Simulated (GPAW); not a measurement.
## Input and output of a self-consistent single point for SiRu (Pm-3m, 2 atoms in the cell) (GPAW)

Computed with LDA (Perdew-Wang 92), GPAW PAW datasets LDA (gpaw-data 1.0.1) (plane waves; GPAW).

Input as run:

```python
from ase import Atoms
from ase.units import GPa
from gpaw import GPAW, PW, FermiDirac

atoms = Atoms(['Si', 'Ru'],
              cell=[[2.916120, 0.000000, 0.000000],
                    [0.000000, 2.916120, 0.000000],
                    [0.000000, 0.000000, 2.916120]],
              scaled_positions=[[0.500000, 0.500000, 0.500000],
                                [0.000000, 0.000000, 0.000000]],
              pbc=True)

calc = GPAW(mode=PW(550),
            xc='LDA',
            kpts={'size': (8, 8, 8), 'gamma': True},
            occupations=FermiDirac(0.1),
            nbands=-8,
            convergence={'density': 1e-05, 'energy': 1e-05},
            symmetry={'symmorphic': False, 'tolerance': 0.0005},
            maxiter=100)

atoms.calc = calc

energy = atoms.get_potential_energy()
print('Energy (eV):', round(energy, 6))
forces = atoms.get_forces()
print('Forces (eV/Ang):')
print(forces.round(5))
stress = atoms.get_stress()
print('Stress (GPa, Voigt):', (stress / GPa).round(4))
```

The program printed (abridged):

```
Input parameters:
  convergence: {density: 1e-05,
                energy: 1e-05}
  kpts: {gamma: True,
         size: (8, 8, 8)}
  maxiter: 100
  mode: {ecut: 550.0,
         name: pw}
  nbands: -8
  occupations: {fixmagmom: False,
                name: fermi-dirac,
                width: 0.1}
  symmetry: {symmorphic: False,
             tolerance: 0.0005}

species:
  Si:
    name: Silicon
    Z: 14.0
    valence: 4
    core: 10
    charge: 0.0
    file: Si.LDA.gz

    # Using partial waves for Si as LCAO basis

  Ru:
    name: Ruthenium
    Z: 44.0
    valence: 16
    core: 28
    charge: 0.0
    file: Ru.LDA.gz

    # Using partial waves for Ru as LCAO basis

Reference energy: -130982.128138  # eV

Spin-paired calculation

Convergence criteria:
 Maximum [total energy] change in last 3 cyles: 1e-05 eV / valence electron
 Maximum integral of absolute [dens]ity change: 1e-05 electrons / valence electron
 Maximum integral of absolute [eigenst]ate change: 4e-08 eV^2 / valence electron
 Maximum number of scf [iter]ations: 100

Symmetries present (total): 48
Symmetries with fractional translations: 0
512 k-points: 8 x 8 x 8 Monkhorst-Pack grid + [1/16,1/16,1/16]
35 k-points in the irreducible part of the Brillouin zone
       k-points in crystal coordinates                weights
   0:     0.00000000    0.00000000    0.00000000          1/512
   1:     0.12500000    0.00000000    0.00000000          6/512
   2:     0.12500000    0.12500000    0.00000000         12/512
   [... 7 lines left out ...]
          ...
  34:     0.50000000    0.50000000    0.50000000          1/512

Wave functions: Plane wave expansion
  Cutoff energy: 550.000 eV
  Number of coefficients (min, max): 704, 743
  Pulay-stress correction: 0.000000 eV/Ang^3 (de/decut=0.000000)

Occupation numbers: Fermi-Dirac:
  width: 0.1000  # eV

Eigensolver

Densities:
  Coarse grid: 16*16*16 grid
  Fine grid: 32*32*32 grid
  Total Charge: 0.000000

Density mixing:
  Method: separate
  Backend: pulay
  Linear mixing parameter: 0.05
  old densities: 5
  Damping of long wavelength oscillations: 50

Hamiltonian:
  XC and Coulomb potentials evaluated on a 32*32*32 grid
  External potential:
    NoExternalPotential

Number of atoms: 2
Number of atomic orbitals: 17
Number of bands in calculation: 18
Number of valence electrons: 20
Bands to converge: occupied

Density initialized from atomic densities
  17 bands from LCAO basis set
  1 band from random numbers

Atomic positions and initial magnetic moments

Positions:
   0 Si     1.458060    1.458060    1.458060    ( 0.0000,  0.0000,  0.0000)
   1 Ru     0.000000    0.000000    0.000000    ( 0.0000,  0.0000,  0.0000)

Unit cell:
           periodic     x           y           z      points  spacing
  1. axis:    yes    2.916120    0.000000    0.000000    16     0.1823
  2. axis:    yes    0.000000    2.916120    0.000000    16     0.1823
  3. axis:    yes    0.000000    0.000000    2.916120    16     0.1823

  Lengths:   2.916120   2.916120   2.916120
  Angles:   90.000000  90.000000  90.000000

Effective grid spacing dv^(1/3) = 0.1823

     iter     time        total  log10-change:
                         energy   eigst   dens
iter:   1 --:--:--   -19.074360
iter:   2 --:--:--   -18.882834   -1.22  -1.24
iter:   3 --:--:--   -18.337064   -1.56  -1.27
iter:   4 --:--:--   -18.622599   -1.77  -1.52
iter:   5 --:--:--   -18.281168   -1.67  -1.37
iter:   6 --:--:--   -18.287137   -3.37  -2.29
iter:   7 --:--:--   -18.269697   -2.89  -2.19
iter:   8 --:--:--   -18.268342   -4.37  -2.80
iter:   9 --:--:--   -18.268371   -6.05  -3.60
iter:  10 --:--:--   -18.268338c  -5.79  -3.31
iter:  11 --:--:--   -18.268337c  -7.50c -4.46
iter:  12 --:--:--   -18.268337c  -9.79c -4.93
iter:  13 --:--:--   -18.268337c  -9.67c -4.94
iter:  14 --:--:--   -18.268337c -10.18c -5.03c

Converged after 14 iterations.

Dipole moment: (-0.000000, -0.000000, -0.000000) |e|*Ang

Energy contributions relative to reference atoms: (reference = -130982.128138)

Kinetic:         +5.376796
Potential:       -5.468771
External:        +0.000000
XC:             -17.873116
Entropy (-ST):   -0.008977
Local:           -0.298757
SIC:             +0.000000
--------------------------
Free energy:    -18.272825
Extrapolated:   -18.268337

Showing only first 2 kpts
 Kpt  Band  Eigenvalues  Occupancy
  0     8     12.20274    1.99995
  0     9     12.20274    1.99995
  0    10     15.69854    0.00000
  0    11     15.69854    0.00000

  1     8     11.63040    2.00000
  1     9     12.25139    1.99992
  1    10     14.75276    0.00000
  1    11     16.49208    0.00000

Fermi level: 13.26486

No gap
No difference between direct/indirect transitions
Energy (eV): -18.268337

Forces in eV/Ang:
  0 Si    0.00000   -0.00000    0.00000
  1 Ru    0.00000    0.00000    0.00000

Stress tensor:
     0.037366     0.000000     0.000000
     0.000000     0.037366     0.000000
     0.000000     0.000000     0.037366
Stress (GPa, Voigt): [5.9867 5.9867 5.9867 0.     0.     0.    ]
```

The run converged in 14 iterations. GPAW prints stress with tension positive.

The starting cell comes from a database of computed structures (which also holds hypothetical and non-ambient phases and stackings), without a prior relaxation at this level. Spin polarisation is off. With a pressure of about -6 GPa the cell is away from its equilibrium volume at this level.
